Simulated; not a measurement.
# A computed series for Sn: alloy series

Start from Sn (space group I4_1/amd, No. 141).

```
CELL_PARAMETERS angstrom
     -2.97350     2.97350     1.60615
      2.97350    -2.97350     1.60615
      2.97350     2.97350    -1.60615
ATOMIC_POSITIONS crystal
  Sn 0.75000 0.25000 0.50000
  Sn 0.00000 0.00000 0.00000
```

The other end (x = 1) is Cd (space group I4_1/amd, No. 141; a hypothetical phase, not in the database extracts checked): 25.81 Å³/atom, gap zero; this end may not be an ambient phase.

Cd replaces a fraction x of Sn; each row is one arrangement (x, atoms in the cell, starting space group or random), fully relaxed.

All numbers come from DFT with PBE, PAW potentials and a 420 eV plane-wave cutoff, spin-orbit coupling left out.

Notes on the quantities. mixing energy: to 0.01 eV only: unlike meshes or grids; against an end that may be hypothetical.

```tsv
variant	shortest interatomic distance	mixing energy
base	3.080 Å	–
x(Cd) = 0.25, 8 atoms, C2/m (arrangement A)	3.012 Å	0.00 eV/atom
x(Cd) = 0.25, 8 atoms, C2/m (arrangement B)	3.012 Å	0.00 eV/atom
x(Cd) = 0.5, 6 atoms, Cm	2.987 Å	0.00 eV/atom
x(Cd) = 0.625, 8 atoms, Cm	2.987 Å	-0.01 eV/atom
x(Cd) = 0.75, 8 atoms, C2/m	___	___
x(Cd) = 0.875, 8 atoms, Amm2	2.944 Å	-0.06 eV/atom
```

Task: What belongs in the blanks?

Result: 
- x(Cd) = 0.75, 8 atoms, C2/m, shortest interatomic distance: 2.946 Å
- x(Cd) = 0.75, 8 atoms, C2/m, mixing energy: -0.04 eV/atom

Each cell is one ordered arrangement of few atoms, which overstates ordering effects compared with a random alloy. Whether these cells are dynamically stable was not tested. Under x(Cd) = 0.5, 6 atoms, Cm and x(Cd) = 0.75, 8 atoms, C2/m the cell changed shape so far that it is another structure.
